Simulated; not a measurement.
Structures of equal composition on the (117) surface of germanium: 3 pairs of surface atoms bonded, no caps; unpaired: 0 pairs of surface atoms bonded, no caps. Both ran in a 2x1 cell, and pairs and bonds are counted per such cell. The slabs share one bottom face, and each structure is named by its start. These are constructed structures in small cells; real faces may alloy, dewet or reconstruct in larger ones, and not all known structures of the face are among them. Slabs of about 14 Å with all that they carry, Fermi-Dirac smearing of 0.025 eV. Bottom of the slabs: built like the top, H on every dangling bond, free. Relaxed from the named starts with such symmetry as they have, on meshes of like density; energies extrapolated to zero smearing; no spin-orbit coupling, no U. Spin-polarised runs, if any, are marked in brackets, and their order is one that fits the cell; the others ran without spin. Where a second, spin-polarised start was run, the lower counts.

Calculation: PBE (plane waves to 420 eV, PAW).

Order them by energy per 1x1 cell (lowest first) at the level PBE.

3 pairs of surface atoms bonded, no caps (0.000 eV, a narrow gap of 0.22 eV by band count), unpaired: 0 pairs of surface atoms bonded, no caps (0.427 eV (3 Ge–Ge bonds formed), a narrow gap of 0.07 eV by band count)
